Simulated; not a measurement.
Consider this model of amorphous IGZO (In₁₇Ga₁₇Zn₁₇O₆₇).

```xyz
118
Lattice="11.5849 0.1219 -0.1732 0.1219 11.1941 -0.0561 -0.1732 -0.0561 11.3381" Properties=species:S:1:pos:R:3 pbc="T T T"
In     8.3961     8.2780     8.6316
In    11.1716    10.2009     7.6120
In    10.7432    10.8697     0.0445
In     9.6426     5.2507     4.3267
In     8.8789     8.4223     4.9138
In     1.0004     8.8719     5.0548
In     6.0179     6.1378     9.6905
In     2.9883     5.0373     7.7617
In     8.3101     7.1655     0.9342
In     8.8846     2.1378     2.3920
In     4.8014     8.7544     0.5200
In    11.2162     4.7857     1.4184
In    11.2627     7.7162    10.4430
In    10.6713     1.7506     5.7023
In     5.3235    10.7817     9.0284
In     0.8895     2.6818    10.4086
In     3.8375     0.3847     3.8597
Ga     4.9460     2.1279     6.4596
Ga    11.3203     3.9536     7.4106
Ga     3.9564     3.3278    10.3391
Ga     2.0542    10.0647     1.9252
Ga     7.6624    10.3582     1.8796
Ga     3.4894     7.5884     5.9858
Ga     8.2162    11.1305     7.5390
Ga    11.3476     7.7725     2.3744
Ga     7.3503     0.8891    10.8872
Ga     2.7826     3.5241     1.9739
Ga     2.3441     5.9177    10.8496
Ga     9.3178     5.1278     9.6965
Ga     6.3617     2.9206     8.8322
Ga     2.6658     8.5493     8.8626
Ga     7.4494     3.9151     0.2572
Ga     7.0332     0.5145     4.4303
Ga     6.6035     6.3642     6.0939
Zn     9.6488     1.9586     9.2244
Zn    10.3864    10.7537     3.6545
Zn     7.0190     5.3458     3.1599
Zn     2.1276    11.0020    10.2257
Zn     5.7839     8.4248     3.4219
Zn     0.5649     1.7358     2.9834
Zn     5.8636     9.6630     6.0313
Zn     4.1078     4.7063     4.6552
Zn     1.0877     4.9546     4.7576
Zn     7.9348     3.2364     5.8399
Zn     4.3361     0.8783     0.7048
Zn     2.7255     6.8399     3.0943
Zn     3.0120    10.6159     6.8596
Zn     1.9945     2.3372     6.0812
Zn     4.9167     5.7734     1.3838
Zn    11.1619     6.8544     7.0795
Zn     5.7359     2.7852     2.8436
O      7.3210    10.1117     8.8200
O      2.4942     4.7679     3.3202
O     10.3291     8.2392     0.8989
O      4.7360     4.4837     8.9942
O      8.6683    10.7524     0.3456
O      1.5052     8.4056     2.6529
O      4.8937     1.5970     8.3429
O      2.1139     4.3300     9.6467
O      0.8598     5.1595     6.9150
O      6.8226     0.1445     6.2861
O      3.0444     9.3001     5.3126
O      1.0483     3.0118     1.3261
O      7.5831     4.4142     9.5952
O      3.5508     3.6420     6.2382
O      1.2030    10.1867     0.2974
O      0.5494     8.3551     7.0589
O      3.7307     9.5985    10.1015
O      7.3822     3.6333     2.1763
O     10.7496     8.7947     3.8244
O      5.7738     2.8191    10.7865
O      4.1448     6.7956    10.8712
O      4.7723     6.2636     5.6727
O     10.0533     6.6763     8.9036
O      0.6839     2.7680     4.6854
O     11.1655     1.2007    10.2045
O      7.5126     5.0501     5.0869
O      5.6887     0.0406    11.1337
O      2.8551     1.7000    10.6374
O      5.5451     1.8624     4.6084
O      5.6034    10.3022     4.1038
O      8.6358     1.7515     4.6378
O      4.4058     7.4887     2.3499
O      7.7165     1.4997     9.0854
O      3.8847    10.3611     1.6150
O      0.6679     2.2284     7.5406
O      0.9005     6.0610     0.5320
O      7.4629     7.5901    10.3665
O     10.5786     0.7327     2.1837
O     11.4830    10.9488     5.3612
O     11.4260     6.0667     3.1409
O      3.5670     4.4693     0.5475
O      9.5252     5.3344     0.2292
O     10.1571     3.7312     2.9106
O      1.7883    10.2760     8.4015
O      9.7535     6.7246     5.7713
O      9.9056     3.7485     6.1716
O     10.5813     3.7993     9.1685
O      8.4329    10.1927     3.6666
O      3.3835     0.9773     5.9080
O     10.4137     9.4869     9.5602
O      3.3123     7.1483     7.7891
O      9.7891     0.8020     7.5437
O      6.4356     3.2333     6.9873
O      6.9270     6.8100     7.8370
O      6.7277     8.7735     1.6040
O      2.0560     6.8237     4.9767
O      8.6203     2.3633     0.2055
O      5.1824     4.7249     3.0819
O      9.1280     9.3930     6.8981
O      1.7798     0.1770     3.2923
O      4.6035     9.5925     7.4695
O      6.9969     0.8865     2.4608
O      6.6742     5.6468     0.5219
O      6.7772     8.0543     5.1598
O      3.9293     2.0518     2.2619
O      1.5939     7.3942     9.8502
O      8.4412     6.7119     3.0067
```

Computed with PBE, scalar-relativistic without spin-orbit coupling (plane waves to 420 eV, PAW). The usual formal charges leave 2 electrons over, so the level spacing at the Fermi energy parts defect or band states and needn't be the band gap.

The cell was melted and quenched by ab initio molecular dynamics and then relaxed. The hot cell started wider than the set density and was brought back towards it in steps. It is a model cell: composition and starting density were chosen by hand, and all elements were melted together. No dispersion term was used. Its density started from a set value of 6.01 and ended at 6.01 g/cm³. Cooling (nominally 290 K/ps over its main leg) ran many orders faster than in experiment, which tends to leave more defects and strain. A cell of this size samples the disorder only roughly. The volume was held where the preparation left it and the shape relaxed, at a PBE pressure of 1.8 GPa. Stress components on the final sampling reach 1.8 GPa.

Neighbours within In-In 3.12 Å, In-Ga 2.90 Å, In-Zn 2.90 Å, In-O 2.66 Å, Ga-Ga 2.68 Å, Ga-Zn 2.68 Å, Ga-O 2.34 Å, Zn-Zn 2.68 Å, Zn-O 2.42 Å, O-O 1.58 Å count as bonded. Two cations that share two anions don't count as bonded, nor two that share one unless they lie closer than In-In 3.04 Å, In-Ga 2.82 Å, In-Zn 2.82 Å, Ga-Ga 2.61 Å, Ga-Zn 2.61 Å, Zn-Zn 2.61 Å.

Task: Give the coordination numbers, mean bond lengths and angles.

Result: 
```json
{
  "Mean coordination of In by anions": "5.59 (7 with 5, 10 with 6)",
  "Mean coordination of Ga by anions": "4.53 (10 with 4, 5 with 5, 2 with 6)",
  "Mean coordination of Zn by anions": "4.18 (14 with 4, 3 with 5)",
  "Mean coordination of O": "3.63 (25 with 3, 42 with 4)",
  "Mean In-O bond": "2.222 Å (spread 0.107 Å, 95 counted)",
  "Mean Ga-O bond": "1.944 Å (spread 0.090 Å, 77 counted)",
  "Mean Zn-O bond": "2.026 Å (spread 0.078 Å, 71 counted)",
  "Bond angle at In": "mean 105.0°, spread 29.2°",
  "Bond angle at Ga": "mean 107.6°, spread 24.0°",
  "Bond angle at Zn": "mean 108.3°, spread 20.1°",
  "Bond angle at O": "mean 109.8°, spread 15.1°"
}
```

Task: List the pairs of like atoms that count as bonded by the rules above.

Result: There are none by these rules.
